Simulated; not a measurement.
Step 5 of the relaxation of Al on the Si site + 1 H in alpha quartz, charge 0: positions (Å) and forces (eV/Å). All values below come from PBE, PAW (plane waves to 420 eV). Γ-point k-points, no spin polarisation. The relaxation began from host sites, with small random moves. Other starts of this defect can end lower.

```
244
Lattice="15.0634 0.0000 0.0000 -7.5317 13.0453 0.0000 0.0000 0.0000 16.5285" Properties=species:S:1:pos:R:3:forces:R:3 pbc="T T T"
Al    -0.8735     1.9297     1.7062    0.2223    0.0955    1.0764
Si     2.4084     0.0406     3.6375   -0.0870    0.0254    0.0881
Si     1.5457     2.2761    -0.1348    0.2628   -0.0139   -0.2989
O     -1.0522     3.1891     2.9451    0.7899    0.4203    0.1867
O      0.6066     1.6056     0.9787   -0.2749   -0.1629    0.1054
O      1.4557     1.1455     4.3584    0.0420   -0.0137   -0.0908
O      0.7907     3.6819     4.8370    0.1305   -0.1339    0.1472
O      3.3171     0.7350     2.4788    0.0629    0.0098   -0.0087
O      3.0061     2.5930     0.5276   -0.1457   -0.0807    0.0907
Si    -1.1972     2.0550     7.3386    0.0099    0.0030   -0.0983
Si     2.3870    -0.0050     9.1856    0.0026   -0.0196   -0.0574
Si     1.3010     2.2903     5.5084   -0.0921    0.1458   -0.0318
O     -1.0555     3.2242     8.4629   -0.0079    0.0090    0.0547
O      0.2329     1.7684     6.6224   -0.0037   -0.0023    0.0395
O      1.4385     1.1069     9.8926   -0.0151    0.0200    0.0245
O      0.8416     3.6526    10.3116   -0.0004    0.0132    0.0081
O      3.3304     0.6886     8.0539   -0.0017   -0.0128    0.0359
O      2.7306     2.5578     6.2373    0.0295    0.0211   -0.0118
Si    -1.1747     2.0762    12.8670    0.0451   -0.0589   -0.0808
Si     2.5156    -0.0169    14.5733    0.0722    0.0313   -0.0410
Si     1.3304     2.2743    11.0210    0.0083   -0.0132   -0.0240
O     -1.0402     3.2106    14.0281    0.0184    0.0046    0.0523
O      0.2612     1.8096    12.1551   -0.0688    0.0043    0.0449
O      1.6665     1.2399    15.1385   -0.0713    0.0648    0.1738
O      0.9103     3.6644    15.8209   -0.1318    0.1080   -0.0741
O      3.5103     0.5760    13.4220   -0.0505    0.0263    0.0390
O      2.7757     2.5274    11.7216    0.0353   -0.0047    0.0153
Si    -3.7093     6.4168     1.8434    0.0046   -0.0228    0.0634
Si    -0.1728     4.3306     3.6846   -0.0545   -0.2304   -0.3198
Si    -1.1878     6.6051     0.0123    0.0473    0.0774    0.0910
O     -3.5898     7.5841     2.9714   -0.0260   -0.0019   -0.0149
O     -2.2724     6.1498     1.1375    0.0205   -0.0089   -0.0427
O     -1.1241     5.4568     4.3812   -0.0353    0.0551    0.0627
O     -1.7182     8.0037     4.8305   -0.0156    0.0152   -0.0053
O      0.7991     5.0388     2.5692    0.0297   -0.0151    0.0481
O      0.2451     6.8885     0.7219   -0.0560    0.0287   -0.0767
Si    -3.7370     6.4048     7.3547    0.0348   -0.0313   -0.0211
Si    -0.1108     4.3365     9.1805    0.0174   -0.0179   -0.0751
Si    -1.2293     6.6132     5.5227    0.0313   -0.0662   -0.0890
O     -3.6103     7.5714     8.4840    0.0147    0.0093   -0.0056
O     -2.2898     6.1324     6.6640   -0.0420    0.0086    0.0151
O     -1.0743     5.4397     9.8850   -0.0179    0.0263    0.0551
O     -1.6894     7.9900    10.2905    0.0144   -0.0153    0.0207
O      0.8331     5.0352     8.0533   -0.0019   -0.0035    0.0320
O      0.2171     6.8802     6.2177    0.0149    0.0083    0.0466
Si    -3.7093     6.4097    12.8672    0.0125    0.0369   -0.0349
Si    -0.0789     4.3353    14.7095    0.0813    0.0338   -0.0360
Si    -1.2053     6.6132    11.0075   -0.0175    0.0191   -0.0605
O     -3.5750     7.5706    13.9995   -0.0049   -0.0256   -0.0150
O     -2.2802     6.1470    12.1380   -0.0083   -0.0182    0.0300
O     -1.0468     5.4201    15.4352   -0.0075   -0.0631   -0.0182
O     -1.6606     7.9783    15.8109    0.0182   -0.0178    0.0311
O      0.8104     5.0475    13.5466    0.0043   -0.0421    0.0551
O      0.2315     6.8980    11.7113    0.0111   -0.0177    0.0132
Si    -6.2153    10.7948     1.8379   -0.0187    0.0176    0.0413
Si    -2.6407     8.6970     3.6811    0.0369   -0.0040    0.0317
Si    -3.6964    10.9736    -0.0106    0.0008   -0.0174    0.0099
O     -6.0918    11.9704     2.9580   -0.0266   -0.0160   -0.0403
O     -4.7860    10.5389     1.1149    0.0110   -0.0151   -0.0002
O     -3.5963     9.8228     4.3640    0.0156    0.0003    0.0031
O     -4.1734    12.3843     4.7610    0.0439   -0.0169   -0.0040
O     -1.6800     9.3780     2.5532    0.0067    0.0383   -0.0158
O     -2.2676    11.2373     0.7147    0.0225    0.0123   -0.0147
Si    -6.2411    10.7852     7.3381    0.0000    0.0263   -0.0154
Si    -2.6372     8.6835     9.1640    0.0208   -0.0140   -0.0299
Si    -3.7212    10.9977     5.4859   -0.0268   -0.0027    0.0207
O     -6.1072    11.9380     8.4786    0.0234    0.0092    0.0253
O     -4.8112    10.5366     6.6062    0.0259   -0.0097   -0.0164
O     -3.5745     9.8087     9.8632   -0.0355    0.0174    0.0234
O     -4.2010    12.3414    10.3137   -0.0119    0.0044   -0.0025
O     -1.6970     9.3701     8.0235   -0.0153   -0.0104    0.0135
O     -2.2895    11.2510     6.2144   -0.0087    0.0119   -0.0153
Si    -6.2162    10.7527    12.8373   -0.0088    0.0005   -0.0359
Si    -2.6178     8.6801    14.7004   -0.0305    0.0070   -0.0013
Si    -3.7131    10.9559    11.0082    0.0169   -0.0168   -0.0028
O     -6.0409    11.9390    13.9372    0.0172    0.0168    0.0246
O     -4.7893    10.4471    12.1214    0.0130    0.0035   -0.0131
O     -3.5751     9.7776    15.4221    0.0161    0.0020   -0.0295
O     -4.1457    12.3454    15.7692   -0.0208    0.0261   -0.0157
O     -1.6860     9.3860    13.5691   -0.0030    0.0103    0.0084
O     -2.2787    11.2247    11.7242   -0.0148    0.0077   -0.0213
Si     3.9032     2.0906     1.7974    0.1217    0.0251    0.0016
Si     7.3855     0.0037     3.6790   -0.0197    0.0077    0.0543
Si     6.3707     2.2745     0.0058   -0.0063    0.0110    0.0572
O      3.9633     3.2559     2.9364   -0.0059   -0.0262   -0.0302
O      5.3956     1.7736     1.2164   -0.0827    0.0593   -0.0564
O      6.4479     1.1129     4.4057    0.0051   -0.0246   -0.0276
O      5.8377     3.6578     4.8088    0.0023    0.0234   -0.0026
O      8.2952     0.7053     2.5263    0.0573    0.0106   -0.0549
O      7.8271     2.5870     0.6588    0.0101   -0.0362    0.0211
Si     3.8077     2.0784     7.3592   -0.0387   -0.0227   -0.0300
Si     7.4059    -0.0183     9.1826    0.0260    0.0258   -0.0141
Si     6.3204     2.2835     5.5268    0.0172   -0.0050    0.0117
O      3.9447     3.2330     8.5000    0.0249    0.0044    0.0172
O      5.2425     1.8094     6.6473    0.0072    0.0062    0.0360
O      6.4697     1.1147     9.8751   -0.0079    0.0122    0.0219
O      5.9150     3.6844    10.2658    0.0079   -0.0021   -0.0094
O      8.3523     0.6763     8.0542   -0.0155    0.0293   -0.0111
O      7.7539     2.5592     6.2475   -0.0200   -0.0072   -0.0181
Si     3.8802     2.0477    12.8199    0.0064   -0.0306    0.0103
Si     7.4174     0.0006    14.6795    0.0082   -0.0241   -0.0067
Si     6.3951     2.3077    10.9805    0.0203    0.0079   -0.0127
O      3.9574     3.1754    13.9985    0.0199    0.0156   -0.0411
O      5.3336     1.8814    12.1260   -0.0422   -0.0291    0.0484
O      6.4775     1.1139    15.3984   -0.0280   -0.0118    0.0028
O      5.8298     3.6421    15.8447    0.0399   -0.0161    0.0045
O      8.3552     0.6974    13.5444    0.0233    0.0178    0.0011
O      7.8421     2.5562    11.6817   -0.0170    0.0082   -0.0088
Si     1.3023     6.4038     1.8608    0.0051   -0.0218    0.0851
Si     4.9038     4.3591     3.6746   -0.0006    0.0286   -0.0139
Si     3.8005     6.5912     0.0081   -0.0010   -0.0093    0.0357
O      1.4214     7.5749     2.9878    0.0247    0.0246   -0.0231
O      2.7442     6.1263     1.1566   -0.0052    0.0300   -0.0131
O      3.9424     5.4629     4.3808    0.0156    0.0154    0.0117
O      3.3318     8.0163     4.8009    0.0102    0.0210   -0.0124
O      5.8682     5.0641     2.5693    0.0020   -0.0301    0.0008
O      5.2452     6.8725     0.7002    0.0191    0.0005   -0.0217
Si     1.3011     6.4198     7.3431   -0.0149   -0.0224   -0.0692
Si     4.9140     4.3532     9.1709   -0.0030    0.0261   -0.0210
Si     3.8147     6.6350     5.5055   -0.0352   -0.0353   -0.0033
O      1.4286     7.5830     8.4763    0.0111    0.0328    0.0180
O      2.7399     6.1606     6.6319    0.0048    0.0127    0.0240
O      3.9705     5.4578     9.8984   -0.0027   -0.0395   -0.0086
O      3.3441     8.0009    10.3033   -0.0048   -0.0156    0.0090
O      5.8219     5.0460     8.0125   -0.0243   -0.0294    0.0204
O      5.2519     6.9201     6.2099    0.0224    0.0081   -0.0106
Si     1.3026     6.4269    12.8431   -0.0085    0.0324   -0.0012
Si     4.8834     4.3156    14.7036   -0.0651    0.0146    0.0497
Si     3.8237     6.6239    11.0216    0.0072    0.0217    0.0130
O      1.4296     7.5983    13.9658    0.0164    0.0181   -0.0006
O      2.7417     6.1500    12.1421    0.0037   -0.0051   -0.0236
O      3.9184     5.4194    15.4108    0.0049   -0.0284   -0.0469
O      3.3110     7.9676    15.8237    0.0261    0.0102    0.0074
O      5.8201     5.0350    13.5798    0.0331   -0.0144   -0.0288
O      5.2502     6.9006    11.7495    0.0086    0.0140    0.0140
Si    -1.2031    10.7682     1.8534   -0.0287   -0.0421    0.0273
Si     2.3808     8.6944     3.6674   -0.0174   -0.0345   -0.0163
Si     1.3066    10.9731     0.0059    0.0202   -0.0387    0.0140
O     -1.1026    11.9289     2.9912    0.0033    0.0026   -0.0022
O      0.2429    10.5226     1.1533   -0.0004    0.0088   -0.0169
O      1.4393     9.8206     4.3655   -0.0006    0.0171    0.0205
O      0.8197    12.3619     4.7946    0.0066    0.0047   -0.0145
O      3.3201     9.3582     2.5122   -0.0153    0.0386   -0.0011
O      2.7503    11.2494     0.7027   -0.0105    0.0162   -0.0008
Si    -1.2139    10.7624     7.3343    0.0047   -0.0020    0.0096
Si     2.3867     8.6917     9.1814    0.0112   -0.0062   -0.0366
Si     1.3029    10.9799     5.5013    0.0133   -0.0032   -0.0362
O     -1.0810    11.9165     8.4789   -0.0077   -0.0318   -0.0120
O      0.2237    10.5002     6.6220   -0.0179    0.0019    0.0135
O      1.4406     9.7992     9.9005   -0.0159    0.0391    0.0392
O      0.8167    12.3407    10.3183    0.0110   -0.0115    0.0167
O      3.3201     9.3922     8.0460    0.0018   -0.0187    0.0268
O      2.7351    11.2534     6.2198   -0.0230    0.0083   -0.0036
Si    -1.2051    10.7647    12.8557    0.0301   -0.0232    0.0077
Si     2.3819     8.6914    14.7030   -0.0353   -0.0070    0.0010
Si     1.3091    10.9645    11.0304    0.0002   -0.0227   -0.0392
O     -1.0739    11.9396    13.9754   -0.0113    0.0022    0.0124
O      0.2357    10.4868    12.1564   -0.0070    0.0099   -0.0018
O      1.4225     9.7887    15.4238    0.0061   -0.0057   -0.0052
O      0.8347    12.3444    15.8015   -0.0055    0.0345    0.0014
O      3.3426     9.4127    13.6025   -0.0121   -0.0068    0.0097
O      2.7426    11.2439    11.7455    0.0007    0.0081    0.0197
Si     8.8284     2.0737     1.8352   -0.1960    0.0587    0.0881
Si    12.3005     0.0027     3.7409    0.3053    0.2662   -0.1826
Si    11.3469     2.2978     0.0591   -0.5136   -0.3068   -0.3479
O      8.9665     3.2328     2.9690   -0.0079   -0.0164   -0.0249
O     10.2629     1.7636     1.1476    0.2502   -0.0017   -0.0890
O     11.3097     1.0257     4.5316    0.0156   -0.1495   -0.0677
O     10.8672     3.6340     4.7992   -0.0576    0.0301   -0.0393
O     13.0821     0.8858     2.6146    0.1035   -0.4437    0.0201
O     12.7103     2.6024     0.9204   -0.1137    0.0148    1.1971
Si     8.8018     2.0976     7.4048    0.0958   -0.0262   -0.0167
Si    12.4307    -0.0014     9.1881    0.0005   -0.0238   -0.0554
Si    11.3123     2.2732     5.5737    0.0849    0.0540   -0.0184
O      8.8889     3.2442     8.5578   -0.0051    0.0247    0.0304
O     10.2799     1.9030     6.7667   -0.0573    0.0040    0.0175
O     11.4986     1.1193     9.9057   -0.0117    0.0132    0.0160
O     10.8666     3.6556    10.3242   -0.0022    0.0256    0.0024
O     13.3763     0.6788     8.0512   -0.0205   -0.0133    0.0438
O     12.7913     2.5202     6.2045   -0.0390    0.0051    0.0283
Si     8.8686     2.0763    12.8516   -0.0170   -0.0310   -0.0400
Si    12.4538     0.0201    14.7003    0.0877   -0.2696   -0.0499
Si    11.3771     2.2852    11.0353   -0.0090   -0.0233   -0.0258
O      8.9737     3.2364    13.9915    0.0313   -0.0067    0.0357
O     10.3242     1.8012    12.1812    0.0031    0.0083    0.0326
O     11.5666     1.1579    15.4402   -0.0314    0.3146    0.2265
O     10.8443     3.6642    15.8674    0.1219   -0.0628    0.0654
O     13.3983     0.6837    13.5542   -0.0046    0.0434    0.0274
O     12.8175     2.5662    11.7400   -0.0012    0.0100    0.0171
Si     6.3310     6.4335     1.8299   -0.0462    0.0043    0.0244
Si     9.9193     4.3426     3.6774    0.0758   -0.0410    0.0906
Si     8.8439     6.6279    -0.0019    0.0324    0.0555    0.0597
O      6.4586     7.6241     2.9327    0.0179    0.0212    0.0173
O      7.7667     6.1562     1.1217    0.0179   -0.0208   -0.0167
O      8.9676     5.4562     4.3751   -0.0268    0.0319    0.0247
O      8.3456     8.0041     4.7950    0.0135   -0.0030   -0.0034
O     10.8753     5.0305     2.5523   -0.0033    0.0133   -0.0425
O     10.2813     6.8841     0.7132   -0.0462    0.0006   -0.0421
Si     6.3239     6.4312     7.3325   -0.0038    0.0272   -0.0151
Si     9.8922     4.3472     9.2146   -0.0146   -0.0491   -0.0277
Si     8.8348     6.6257     5.5014    0.0071   -0.0303    0.0005
O      6.4664     7.5812     8.4760   -0.0201   -0.0207    0.0106
O      7.7601     6.1517     6.6269    0.0115    0.0004   -0.0047
O      8.9596     5.4681     9.9254    0.0020    0.0037   -0.0042
O      8.3574     8.0140    10.3211   -0.0297    0.0305   -0.0102
O     10.8139     5.0250     8.0523    0.0056    0.0323    0.0065
O     10.2733     6.8893     6.2103   -0.0121    0.0132    0.0081
Si     6.3156     6.4192    12.8827   -0.0239   -0.0091   -0.0149
Si     9.9237     4.3451    14.7071   -0.0773    0.1209   -0.1180
Si     8.8300     6.6376    11.0462    0.0303   -0.0204   -0.0190
O      6.4459     7.5785    14.0188    0.0181    0.0223    0.0110
O      7.7567     6.1644    12.1746   -0.0194   -0.0040    0.0231
O      8.9707     5.4747    15.3854    0.0154   -0.0751   -0.0217
O      8.3670     8.0180    15.8307    0.0016   -0.0076   -0.0047
O     10.8864     5.0228    13.5794    0.0007   -0.0245    0.0323
O     10.2692     6.8960    11.7553   -0.0038   -0.0050    0.0323
Si     3.7974    10.7663     1.8525    0.0203   -0.0362    0.0611
Si     7.4135     8.7163     3.6662   -0.0046    0.0088   -0.0281
Si     6.3223    10.9712     0.0180    0.0284   -0.0893    0.0876
O      3.8766    11.8896     3.0291   -0.0780   -0.0363   -0.0567
O      5.2550    10.5374     1.1671   -0.0089   -0.0029   -0.0258
O      6.4620     9.8280     4.3715   -0.0280    0.0063    0.0427
O      5.8131    12.3652     4.7962   -0.0174    0.0232   -0.0568
O      8.3804     9.4158     2.5577    0.0061   -0.0211   -0.0103
O      7.7584    11.2541     0.7204   -0.0031    0.0055   -0.0208
Si     3.8069    10.7764     7.3473    0.0463   -0.0120    0.0044
Si     7.4082     8.6993     9.1858    0.0361    0.0136   -0.0229
Si     6.3116    10.9882     5.5056   -0.0269    0.0220   -0.0353
O      3.9351    11.9371     8.4847    0.0142    0.0098   -0.0063
O      5.2441    10.5010     6.6354   -0.0466    0.0169    0.0115
O      6.4399     9.7952     9.8978   -0.0068    0.0157    0.0261
O      5.8413    12.3453    10.3153    0.0277   -0.0131    0.0195
O      8.3443     9.4011     8.0490   -0.0045   -0.0131    0.0242
O      7.7433    11.2699     6.2199    0.0024   -0.0188    0.0138
Si     3.8181    10.7894    12.8813   -0.0250    0.0166   -0.0129
Si     7.4020     8.6976    14.7097   -0.0382    0.0097   -0.0113
Si     6.3234    10.9662    11.0253   -0.0355   -0.0085   -0.0368
O      3.9402    11.9704    14.0034    0.0154    0.0156   -0.0113
O      5.2544    10.5155    12.1702    0.0321   -0.0002    0.0060
O      6.4403     9.7977    15.4273    0.0243   -0.0321   -0.0102
O      5.8580    12.3501    15.8290   -0.0460    0.2153   -0.1009
O      8.3330     9.3981    13.5723   -0.0022   -0.0122    0.0195
O      7.7700    11.2303    11.7152    0.0122    0.0079    0.0167
H     -2.4702     2.3760     2.2426   -0.7927    0.0222   -1.8027
```

The cell's energy here lies 2.48 eV above the relaxed end, reached after 22 steps.
